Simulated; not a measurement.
**PbO2: pressure series**

Start from PbO2 in the rutile structure (space group P4_2/mnm, No. 136; a = 4.9983 Å, c = 3.4115 Å).

Cell and atoms are relaxed at each pressure.

Method: PBEsol, spin-orbit coupling left out.

```json
[
 {"pressure (GPa)": "-2", "volume per atom (Å³/atom)": "14.444"},
 {"pressure (GPa)": "-1", "volume per atom (Å³/atom)": "14.320"},
 {"pressure (GPa)": "0", "volume per atom (Å³/atom)": "14.205"},
 {"pressure (GPa)": "0.9", "volume per atom (Å³/atom)": "?"},
 {"pressure (GPa)": "4.5", "volume per atom (Å³/atom)": "13.747"},
 {"pressure (GPa)": "9", "volume per atom (Å³/atom)": "13.366"},
 {"pressure (GPa)": "15", "volume per atom (Å³/atom)": "12.941"},
 {"pressure (GPa)": "22.5", "volume per atom (Å³/atom)": "12.504"},
 {"pressure (GPa)": "30", "volume per atom (Å³/atom)": "12.136"}
]
```

Problem. Fit the third-order Birch–Murnaghan form P(V) = (3B₀/2)[(V₀/V)^(7/3) − (V₀/V)^(5/3)]·[1 + (3/4)(B₀′ − 4)((V₀/V)^(2/3) − 1)] (squares taken in P) to the rows shown and predict the withheld row.

Solution. Least squares on the printed values gives V₀ = 14.205 Å³/atom, B₀ = 126 GPa, B₀′ = 5.2; this predicts 14.106 Å³/atom, and the run gives 14.105 Å³/atom, in agreement.

The mesh was chosen for an insulator and is coarse for the gapless case. Load acts through the strain it causes; cell and atoms are relaxed under it. Whether these cells are dynamically stable was not tested. Competing high-pressure phases were not computed. The final runs are not spin-polarised.
